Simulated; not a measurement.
Consider a (110) superlattice of 7 layers of InP and 7 of BeTe (both in the zinc blende type), in-plane lattice that of InP; the cell holds In7P7Be7Te7. Offsets are the edge of BeTe less that of InP.

Levels used, each named beside its values: PBE (plane waves to 420 eV, PAW); HSE06 (plane waves to 420 eV, PAW). Geometries and values that name no level are of the first. No spin–orbit coupling; with elements this heavy it can move edges by tenths of an eV. Its k-point mesh 6×4×1, Fermi–Dirac width 0.01 eV. HSE06 ran on meshes of its own (5×4×5); its edges and gaps are taken over the mesh and over extra points off it, mostly where PBE has its edges.

**Question.** Predict its period, gap and band alignment.

**Answer.** 
| Quantity | Result |
|---|---|
| period | 28.42 Å |
| in-plane lattice vector | 4.215 Å |
| strain of bulk BeTe held on this lattice, in plane and along the normal | +5.24 and +5.15 %, then -1.84 % |
| PBE gap of the superlattice over the mesh and listed points off it | 0.93 eV |
| valence offset, BeTe less InP (PBE) | +0.19 eV |
| conduction offset, BeTe less InP (PBE) | +1.60 eV |
| alignment (PBE) | type II (staggered) |
| valence offset, BeTe less InP (HSE06 edges on the PBE line-up) | +0.14 eV |
| conduction offset, BeTe less InP (HSE06 edges on the PBE line-up) | +1.48 eV |
| alignment (HSE06 edges on the PBE line-up) | type II (staggered) |
